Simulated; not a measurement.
Strongest site found for several adsorbates on monoclinic ZrO2 (100) (2 O on top).

Host crystal: monoclinic ZrO2, with a band gap (PBE, scalar-relativistic without spin-orbit coupling).

These are PBE (plane waves to 420 eV, PAW) values and carry that method's errors.

Counted are starts at which the adsorbate stayed whole and on top. Thin slabs; no dispersion, zero-point or thermal terms; negative values mean that the adsorbate is more stable on the surface than in its reference. A positive value doesn't mean that it is unbound: against a free atom or radical it can still bind. Zr atoms listed beside O are near neighbours, not necessarily bonds. The lists can leave out longer contacts to O: Ag has a second O at 2.63 Å, closer than its nearest Zr at 3.07 Å.

```tsv
adsorbate, area an adsorbate	reference	near host atoms	E_ads (eV)	shortest bond to the host (Å)
Ag, 28 Å²	an atom of fcc Ag	O + 4 Zr	1.80	2.35
Ti, 28 Å²	an atom of hcp Ti	2 O + 4 Zr	1.83	…
NH2, 28 Å²	NH3(g) − ½ H2(g)	Zr	1.38	2.31
Al, 28 Å²	an atom of fcc Al	2 O + 4 Zr	…	1.83
Si, 28 Å²	an atom of silicon	2 O + Zr	1.39	…
```

Task: What belongs in the gaps?

Result: 
- Ti, 28 Å², shortest bond to the host (Å): 1.90
- Al, 28 Å², E_ads (eV): 0.63
- Si, 28 Å², shortest bond to the host (Å): 1.79
